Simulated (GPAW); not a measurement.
## A series of runs on ZnS (P6_3mc, 8 atoms in the cell)

```cif
data_S4Zn4
_chemical_formula_sum 'Zn4 S4'
_space_group_name_H-M_alt 'P63mc'
_space_group_IT_number 186
_space_group_name_Hall 'P 6c -2c'
_cell_length_a 3.80895
_cell_length_b 3.80895
_cell_length_c 12.45260
_cell_angle_alpha 90.000
_cell_angle_beta 90.000
_cell_angle_gamma 120.000
loop_
_atom_site_label
_atom_site_type_symbol
_atom_site_symmetry_multiplicity
_atom_site_Wyckoff_symbol
_atom_site_fract_x
_atom_site_fract_y
_atom_site_fract_z
_atom_site_occupancy
Zn1 Zn 2 b 0.33333 0.66667 0.24993 1
Zn2 Zn 2 a 0.00000 0.00000 0.00000 1
S1 S 2 b 0.33333 0.66667 0.43773 1
S2 S 2 a 0.00000 0.00000 0.18734 1
```

Base run A: GPAW with PBE, GPAW PAW datasets PBE (gpaw-data 1.0.1), self-consistent single point.

Its settings: mode = pw; ecut = 800 eV; xc = PBE; kpts = 5 5 2; mesh shift (steps) = 0.5 0.5 0.5; occupations.name = methfessel-paxton; occupations.width = 0.01 eV; occupations.order = 0; nbands = -8; convergence.forces = 0.001 eV/Å; convergence.bands = -6; symmetry.symmorphic = false; symmetry.tolerance = 0.0005; maxiter = 150.

The starting cell comes from a database of computed structures (which also holds hypothetical and non-ambient phases and stackings), without a prior relaxation at this level.

ΔF is the free energy per atom less that of run A. The shifted mesh leaves out Γ, where ZnS has its direct gap, so the gaps on the mesh are well above the true PBE gaps.

Runs:
- B: lattice scaled by 0.97
- C: lattice scaled by 0.97; ecut: 800 eV → 480 eV
- D: lattice scaled by 0.985
- E: lattice scaled by 0.985; ecut: 800 eV → 480 eV
- F: lattice scaled by 1.015
- G: lattice scaled by 1.015; ecut: 800 eV → 480 eV
- H: lattice scaled by 1.03
- I: lattice scaled by 1.03; ecut: 800 eV → 480 eV
- J: ecut: 800 eV → 480 eV

| run | ΔF (meV/atom) | largest force (eV/Å) | gap on the mesh (eV) |
|---|---|---|---|
| A | 0.00 | 0.011 | 3.088 |
| B | 69.1 | 0.023 | 3.518 |
| C | 76.7 | 0.024 | 3.521 |
| D | 23.3 | 0.017 | 3.299 |
| E | 30.9 | 0.014 | 3.302 |
| F | -3.8 | 0.007 | 2.885 |
| G | 3.9 | 0.008 | 2.887 |
| H | 9.1 | 0.004 | 2.690 |
| I | 16.7 | 0.004 | 2.692 |
| J | 7.7 | 0.011 | 3.091 |

Run D against A: The free energy goes up by 23.3 meV/atom, the pressure goes from 2.35 to 6.35 GPa, the largest force goes from 0.011 to 0.017 eV/Å and the gap on the mesh goes from 3.088 to 3.299 eV.

Run C against A: The free energy goes up by 76.7 meV/atom, the largest force goes from 0.011 to 0.024 eV/Å and the gap on the mesh goes from 3.088 to 3.521 eV.
